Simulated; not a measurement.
Base system: a 12-atom supercell of Pb in the fcc (Cu type) structure (space group Fm-3m, No. 225) at its relaxed geometry.

```
Pb
1.0
    0.00000     4.99091     4.99091
    4.99091    -4.99091     4.99091
    4.99091     4.99091     0.00000
Pb
12
Direct
  0.00000   0.00000   0.00000
  0.00000   0.00000   0.50000
  0.16667   0.33333   0.16667
  0.16667   0.33333   0.66667
  0.33333   0.66667   0.33333
  0.33333   0.66667   0.83333
  0.50000   0.00000   0.00000
  0.50000   0.00000   0.50000
  0.66667   0.33333   0.16667
  0.66667   0.33333   0.66667
  0.83333   0.66667   0.33333
  0.83333   0.66667   0.83333
```

Computed with r2SCAN, scalar-relativistic without spin-orbit coupling.

Base values:

Pressure: 0.1 GPa

One thing is altered: a neutral Pd on a Pb site (arrangement B), atoms relaxed at fixed cell, starting from a slightly rattled geometry.

Task: What happens to the largest displacement of a host atom from its site in the perfect cell?

Result: The largest displacement of a host atom from its site in the perfect cell comes out as 1.23 Å.

Task: What does the calculation give for the pressure after the change?

Result: The pressure decreases by 0.8 GPa, from 0.1 GPa to -0.7 GPa.

Task: Predict the new shift of the substituted atom off its lattice site.

Result: The shift of the substituted atom off its lattice site comes out as 2.18 Å.

The cell is small, so the values are those of an ordered compound at a high defect concentration; dilute-limit values will differ. All final runs are without spin polarisation. The defect cell is not spin-polarised.
